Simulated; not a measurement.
# Several settings converged on a (100) slab of BaSnO3 (cut from a parent of space group no. 221; 10 atoms in the cell)

```
CELL_PARAMETERS angstrom
      4.10764     0.00000     0.00000
      0.00000     4.10764     0.00000
      0.00000     0.00000    20.16152
ATOMIC_POSITIONS crystal
  Ba 0.00000 0.00000 0.44907
  Sn 0.50000 0.50000 0.34720
  O  0.00000 0.50000 0.34720
  O  0.50000 0.50000 0.44907
  O  0.50000 0.00000 0.34720
  Ba 0.00000 0.00000 0.65280
  Sn 0.50000 0.50000 0.55094
  O  0.00000 0.50000 0.55094
  O  0.50000 0.50000 0.65280
  O  0.50000 0.00000 0.55094
```

Base method: PBEsol, default PAW files made with PBE (plane waves).

Base settings: basis.ecutwfc = 420 eV; kpoints.mp_grid.grid = 6 6 1; hamiltonian.xc = pbesol; hamiltonian.pseudopotentials = {kind: paw} (the program's default PAW files); scf.occupations.method = fermi_dirac; scf.occupations.width = 0.02 eV.

The count of work is k-points × plane waves × bands × iterations; it is no time. Core times come from one kind of shared machine, to one figure; runs under 30 s give none.

**The vacuum with a dipole correction**

In this ladder: efield.axis = 3; efield.dipole_correction = true. At 6 Å of vacuum the correction's potential ramp overlaps the slab's electron density, and the forces sum to 0.039 eV/Å instead of zero, so that row's differences aren't only those of interacting images.

The mesh stays at the base's, so the ladder's end is converged at best in this setting alone.

Only quantities that move along the ladder and can be compared are tabulated.

```csv
vacuum between outermost atoms (Å),free energy less the last step's (meV/atom),largest difference of a force vector from the last step's (eV/Å),gap on the mesh (eV),count of work / last
6.0,-0.85,0.027,0.100,0.42
8.0,-0.05,0.003,0.117,0.49
10.0,0.03,0.001,0.121,0.62
14.0,-0.04,0.000,0.121,0.77
20.0,0.00,0.000,0.121,1.0
```

Smallest vacuum between outermost atoms (Å) that holds the gap on the mesh within 0.01 eV of the last step, with all finer ones: 8.0; the step before is off by 0.022 eV.

Smallest vacuum between outermost atoms (Å) that holds the forces within 0.02 eV/Å of the last step, with all finer ones: 8.0; the step before is off by 0.027 eV/Å.

Smallest vacuum between outermost atoms (Å) that holds the free energy within 0.5 meV/atom of the last step, with all finer ones: 8.0; the step before is off by 0.85 meV/atom.

**The plane-wave cutoff**

The mesh stays at the base's, so the ladder's end is converged at best in this setting alone.

Only quantities that move along the ladder and can be compared are tabulated.

```csv
basis.ecutwfc,free energy less the last step's (meV/atom),largest difference of a force vector from the last step's (eV/Å),gap on the mesh (eV),count of work / last
210 eV,3706.36,1.200,0.112,0.17
250 eV,1223.77,0.161,0.089,0.20
295 eV,345.96,0.087,0.124,0.23
355 eV,53.09,0.008,0.160,0.30
420 eV,5.57,0.001,0.163,0.35
505 eV,0.67,0.001,0.164,0.47
630 eV,0.30,0.000,0.164,0.65
840 eV,0.00,0.000,0.164,1.0
```

Coarsest basis.ecutwfc that holds the free energy within 2 meV/atom of the last step, with all finer ones: 505 eV; the step before is off by 5.6 meV/atom.

Coarsest basis.ecutwfc that holds the gap on the mesh within 0.01 eV of the last step, with all finer ones: 355 eV, at 0.30 of the last step's count of work; the step before is off by 0.040 eV.

Coarsest basis.ecutwfc that holds the forces within 0.01 eV/Å of the last step, with all finer ones: 355 eV, at 0.30 of the last step's count of work; the step before is off by 0.087 eV/Å.

**The depth of the relaxed slab**

On a (100) slab of BaSnO3 (cut from a parent of space group no. 221; 5 atoms in the cell), and deeper slabs.

In this ladder: relax = atoms; relax.f_tol = 0.02 eV/Å.

One face ends in BaO, the other in SnO2, so the surface energy is the mean of the two: (E_slab − N e_bulk)/2A, with e_bulk from the bulk crystal on its finest mesh (165 k-points); errors per atom of slab and bulk, whose meshes differ, grow with N.

The mesh stays at the base's, so the ladder's end is converged at best in this setting alone.

Only quantities that move along the ladder and can be compared are tabulated.

| atoms | surface energy (J/m²) | gap on the mesh (eV) | relaxation steps | core time / last (rough) |
|---|---|---|---|---|
| 5 | 1.007 | 1.029 | 6 | 0.06 |
| 15 | 1.091 | 0.195 | 6 | 0.3 |
| 20 | 1.091 | 0.156 | 7 | 0.7 |
| 25 | 1.090 | 0.145 | 6 | 1 |

Smallest size that holds the surface energy within 0.02 J/m² of the last step, with all finer ones: 15, at about 0.3 of the last step's time; the step before is off by 0.083 J/m².

Smallest size that holds the gap on the mesh within 0.1 eV of the last step, with all finer ones: 15, at about 0.3 of the last step's time; the step before is off by 0.88 eV.

On the base run: the starting cell has typed, rounded lattice constants, without a prior relaxation at this level. The slab is cut from that crystal, and its faces are unrelaxed. Its lattice was rescaled by up to half a per cent. Its two faces differ (BaO and SnO2), so it carries a dipole, yet only the vacuum ladder has a dipole correction; at 14 Å of vacuum and 420 eV the gap is 0.121 eV with it and 0.163 eV without, so the gaps of the cutoff and depth ladders hold an error of the periodic cell. Spin polarisation is off, though cut faces can carry moments; a gap of a slab can lie between surface states.

Keys are those of the program.
